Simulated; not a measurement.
Starting structure for a constructed model of the (111) surface of fcc Pd, a pseudomorphic layer of Mn in the host's stacking (bottom of the slab: a bare face, its two planes held).

```
CELL_PARAMETERS angstrom
      2.78861     0.00000     0.00000
     -1.39431     2.41501     0.00000
      0.00000     0.00000    30.00000
ATOMIC_POSITIONS crystal
  Pd 0.33333 0.66667 0.27006
  Pd 0.66667 0.33333 0.34595
  Pd 0.00000 0.00000 0.42185
  Pd 0.33333 0.66667 0.49775
  Pd 0.66667 0.33333 0.57364
  Pd 0.00000 0.00000 0.64954
  Mn 0.33333 0.66667 0.72994
```

All values below come from PBE (plane waves to 420 eV, PAW).

Set-up: 7 atoms, 13.8 Å thick at the start; mesh 15x15x1; 0.1 eV smearing; dipole correction on; 2 atoms held, the rest relaxed; held to the start's symmetry, so lower structures may exist; spin-polarised, no spin-orbit, no U. Held atoms (counted from 1): 1, 2.

Task: Which atoms move most when this structure relaxes, how far, and what energy is gained?

Result: the energy falls by 0.15 eV. The run ends with a moment of 4.4 μB a cell. It is one candidate, not shown to be the stable structure of the face. Moves over a fifth of the largest (Å, atoms counted from 1):

```csv
atom,Δx,Δy,Δz
Mn7,0.00,0.00,-0.22
Pd6,0.00,0.00,0.06
```

Path of the relaxation:

```
step  E − E_final (eV)  largest force component (eV/Å)
----  ----------------  ------------------------------
1                0.152                           1.032
2                0.008                           0.339
3                0.001                           0.047
4                0.000                           0.008
```
